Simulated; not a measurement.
A (0001) superlattice of 7 layers of ZnSe and 7 of CdSe (both in the wurtzite type), in-plane lattice that of CdSe; the cell holds Zn7Se14Cd7 (ZnSe held in this type, which need not be the stable form). The layers are 22.3 Å (ZnSe) and 25.0 Å (CdSe) thick, and the averaged potential energy of an electron has a slope of -1.5 MV/cm × e in ZnSe.

Level of theory: PBE (plane waves to 420 eV, PAW). Scalar-relativistic, without spin–orbit coupling. Its k-point mesh 6×6×1, Fermi–Dirac width 0.01 eV.

What slope does periodicity ask of CdSe, and what drop builds up across ZnSe?

The potential must return over a period, so the slope in CdSe is −(-1.5) × 22.3 / 25.0 ≈ +1.4 MV/cm × e (worked with the slope before rounding) if the steps at the two interfaces cancel; the supercell shows +1.5. The drop across ZnSe, slope times thickness and again before rounding, is 0.34 eV.
